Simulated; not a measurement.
The parent structure is MoSe2 in the 2H-MoS2 type structure (space group P6_3/mmc, No. 194; a = 3.228 Å, c = 12.346 Å; layered, stacked along the Cartesian z axis).

Calculations: PBEsol-D3(BJ) (PAW; 420 eV plane waves; no SOC), earlier PAW set.

Before the change:

| Item | Value |
|---|---|
| Volume per atom | 18.56 Å³ |
| Hole mass | 2.1 mₑ along c, 0.63 mₑ across (at Γ) |
| c/a ratio | 3.825 |
| Band gap | 0.54 eV |

It is then changed as follows: full substitution Se → S, then cell and atoms are relaxed.

Question: What happens to the volume per atom, hole mass, c/a ratio and band gap?

Answer: The volume per atom drops by 2.228 Å³ (18.56 Å³ → 16.34 Å³); the hole mass changes from 2.1 mₑ along c, 0.63 mₑ across (at Γ) to 1.1 mₑ along c, 0.50 mₑ across (at Γ); the c/a ratio shrinks by 0.059 (3.825 → 3.766); the band gap drops by 0.013 eV to 0.52 eV.

Masses are band curvatures over ±0.01 Å⁻¹ around the edge. Stability against distortions was not tested.
